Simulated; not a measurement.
Consider a (0001) superlattice of 6 layers of GaN and 6 of Al0.625Ga0.375N (both in the wurtzite type), in-plane lattice that of AlN; the cell holds Ga33N48Al15 (the alloy is one fixed pattern in a 16-atom cell, repeated, and so ordered). Offsets are the edge of Al0.625Ga0.375N less that of GaN.

Values marked by level come from PBE (plane waves to 420 eV, PAW); HSE06 (plane waves to 420 eV, PAW). Geometries and values that name no level are of the first. Scalar-relativistic, without spin–orbit coupling; PBE gaps are too small against experiment. Its k-point mesh 5×5×1, Fermi–Dirac width 0.01 eV. HSE06 ran on meshes of its own (9×9×4, 3×3×3); its edges and gaps are taken over the mesh and over extra points off it, mostly where PBE has its edges.

Task: Predict its period, gap and band alignment.

Result: 
```
Item                                                                                         Result
----------------------------------------------------------------------------  ---------------------
period                                                                                      31.35 Å
in-plane lattice vector                                                                     6.260 Å
strain of bulk GaN held on this lattice, in plane and along the normal        -2.73 %, then +1.25 %
PBE gap of the superlattice over the mesh and listed points off it                          2.04 eV
slope of the mean potential energy in GaN                                            -2.3 MV/cm × e
slope of the mean potential energy in Al0.625Ga0.375N                                +2.4 MV/cm × e
valence offset, Al0.625Ga0.375N less GaN (PBE)                                             -0.52 eV
conduction offset, Al0.625Ga0.375N less GaN (PBE)                                          +0.85 eV
alignment (PBE)                                                                 type I (straddling)
valence offset, Al0.625Ga0.375N less GaN (HSE06 edges on the PBE line-up)                  -0.57 eV
conduction offset, Al0.625Ga0.375N less GaN (HSE06 edges on the PBE line-up)               +0.87 eV
alignment (HSE06 edges on the PBE line-up)                                      type I (straddling)
```
